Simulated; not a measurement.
Starting geometry of a relaxation of a model of amorphous Ge19Se38Cu3, as a machine-learned potential (CHGNet) left it. It is a model cell: composition and starting density were chosen by hand, and all elements were melted together.

```yaml
crystal:
  lattice:
    - [12.05888, 0.00000, 0.00000]
    - [0.00000, 12.05888, 0.00000]
    - [0.00000, 0.00000, 12.05888]
  atoms:
    - { symbol: Ge, position: [0.44887, 0.15004, 0.50414] }
    - { symbol: Ge, position: [0.73439, 0.57201, 0.22965] }
    - { symbol: Ge, position: [0.90087, 0.29403, 0.21751] }
    - { symbol: Ge, position: [0.71781, 0.10529, 0.35887] }
    - { symbol: Ge, position: [0.24657, 0.28913, 0.42935] }
    - { symbol: Ge, position: [0.30619, 0.63727, 0.39763] }
    - { symbol: Ge, position: [0.43376, 0.61034, 0.92957] }
    - { symbol: Ge, position: [0.13339, 0.12620, 0.06461] }
    - { symbol: Ge, position: [0.89221, 0.54944, 0.85744] }
    - { symbol: Ge, position: [0.23828, 0.76627, 0.66598] }
    - { symbol: Ge, position: [0.56630, 0.77747, 0.20887] }
    - { symbol: Ge, position: [0.67740, 0.19291, 0.04990] }
    - { symbol: Ge, position: [0.46454, 0.97950, 0.75919] }
    - { symbol: Ge, position: [0.34617, 0.90174, 0.14950] }
    - { symbol: Ge, position: [0.15958, 0.94407, 0.83163] }
    - { symbol: Ge, position: [0.75641, 0.71877, 0.46359] }
    - { symbol: Ge, position: [0.90056, 0.19770, 0.51417] }
    - { symbol: Ge, position: [0.68384, 0.65028, 0.74170] }
    - { symbol: Ge, position: [0.16892, 0.43965, 0.97464] }
    - { symbol: Se, position: [0.32447, 0.09977, 0.11437] }
    - { symbol: Se, position: [0.68899, 0.81350, 0.62524] }
    - { symbol: Se, position: [0.49894, 0.58395, 0.73902] }
    - { symbol: Se, position: [0.96499, 0.40101, 0.39102] }
    - { symbol: Se, position: [0.51909, 0.87536, 0.04192] }
    - { symbol: Se, position: [0.54375, 0.58906, 0.14745] }
    - { symbol: Se, position: [0.29284, 0.08348, 0.78438] }
    - { symbol: Se, position: [0.22655, 0.58705, 0.57773] }
    - { symbol: Se, position: [0.29124, 0.46295, 0.27097] }
    - { symbol: Se, position: [0.79631, 0.25685, 0.89573] }
    - { symbol: Se, position: [0.05443, 0.15488, 0.24173] }
    - { symbol: Se, position: [0.67422, 0.33937, 0.18150] }
    - { symbol: Se, position: [0.78192, 0.70977, 0.90594] }
    - { symbol: Se, position: [0.52232, 0.09244, 0.32767] }
    - { symbol: Se, position: [0.42225, 0.84326, 0.33334] }
    - { symbol: Se, position: [0.66642, 0.54547, 0.42578] }
    - { symbol: Se, position: [0.71911, 0.27571, 0.46539] }
    - { symbol: Se, position: [0.08854, 0.55209, 0.82819] }
    - { symbol: Se, position: [0.94437, 0.68985, 0.51462] }
    - { symbol: Se, position: [0.57900, 0.10412, 0.64671] }
    - { symbol: Se, position: [0.78292, 0.47509, 0.70144] }
    - { symbol: Se, position: [0.76333, 0.79384, 0.26411] }
    - { symbol: Se, position: [0.41128, 0.84408, 0.61357] }
    - { symbol: Se, position: [0.87595, 0.42305, 0.00918] }
    - { symbol: Se, position: [0.25226, 0.07248, 0.49025] }
    - { symbol: Se, position: [0.25822, 0.77091, 0.87106] }
    - { symbol: Se, position: [0.12393, 0.48345, 0.16417] }
    - { symbol: Se, position: [0.07646, 0.88857, 0.65990] }
    - { symbol: Se, position: [0.13143, 0.20557, 0.58464] }
    - { symbol: Se, position: [0.41212, 0.34097, 0.53755] }
    - { symbol: Se, position: [0.85262, 0.00479, 0.46552] }
    - { symbol: Se, position: [0.12102, 0.25485, 0.90408] }
    - { symbol: Se, position: [0.02061, 0.97663, 0.98002] }
    - { symbol: Se, position: [0.52824, 0.12138, 0.95029] }
    - { symbol: Se, position: [0.79491, 0.07850, 0.17037] }
    - { symbol: Se, position: [0.19414, 0.77137, 0.13763] }
    - { symbol: Se, position: [0.13472, 0.74602, 0.32505] }
    - { symbol: Se, position: [0.36539, 0.42162, 0.96779] }
    - { symbol: Cu, position: [0.95306, 0.14825, 0.91088] }
    - { symbol: Cu, position: [0.85518, 0.51164, 0.51801] }
    - { symbol: Cu, position: [0.01825, 0.58785, 0.35883] }
```

These are PBE-D3(BJ), scalar-relativistic without spin-orbit coupling, PAW (unnamed code default set, large-core Se) (plane waves to 420 eV) values and carry that method's errors. Sampling: one k-point at (1/4, 1/4, 1/4); Fermi-Dirac width 0.05 eV; collinear spin, started from a total moment of 1 μB (the moments died out). One k-point is coarse where levels lie close to the Fermi energy, as here: forces can move by some tenths of an eV/Å on a denser mesh. The cell may change its volume and shape.

Neighbours within Ge-Ge 2.85 Å, Ge-Se 2.84 Å, Ge-Cu 3.02 Å, Se-Se 2.76 Å, Se-Cu 3.02 Å, Cu-Cu 3.17 Å count as bonded.

What does the relaxation do?

The energy falls by 105 meV/atom in 47 steps, and the largest force component goes from 0.89 to 0.023 eV/Å. The run converged. The volume changes by -8.5 %, to 1605.1 Å³ (the energy change holds a step of up to some meV/atom where a fresh plane-wave basis is taken at the new cell). Stress components of up to 0.0 GPa stay. Mean coordination at one set of cut-offs (metal atoms count anions alone where O, N, F or Cl are present): Ge 3.63 to 3.74, Se 2.26 to 2.34, Cu 5.00 to 4.67.

Which 12 atoms move most, and how (Å, apart from the cell's own change and a common shift)?


```json
[
 {"atom": "Se30", "dx": "0.61", "dy": "0.02", "dz": "1.74"},
 {"atom": "Ge17", "dx": "-0.13", "dy": "-0.81", "dz": "1.42"},
 {"atom": "Se28", "dx": "0.15", "dy": "-1.15", "dz": "-0.69"},
 {"atom": "Se23", "dx": "1.00", "dy": "0.52", "dz": "0.70"},
 {"atom": "Cu58", "dx": "-0.99", "dy": "-0.22", "dz": "-0.79"},
 {"atom": "Ge3", "dx": "0.34", "dy": "0.00", "dz": "1.23"},
 {"atom": "Ge6", "dx": "-0.26", "dy": "0.14", "dz": "-1.18"},
 {"atom": "Se29", "dx": "-1.13", "dy": "-0.35", "dz": "0.21"},
 {"atom": "Se27", "dx": "0.71", "dy": "0.51", "dz": "-0.76"},
 {"atom": "Se42", "dx": "0.36", "dy": "0.75", "dz": "-0.54"},
 {"atom": "Se56", "dx": "-0.63", "dy": "0.04", "dz": "-0.72"},
 {"atom": "Se31", "dx": "-0.14", "dy": "0.18", "dz": "0.90"}
]
```
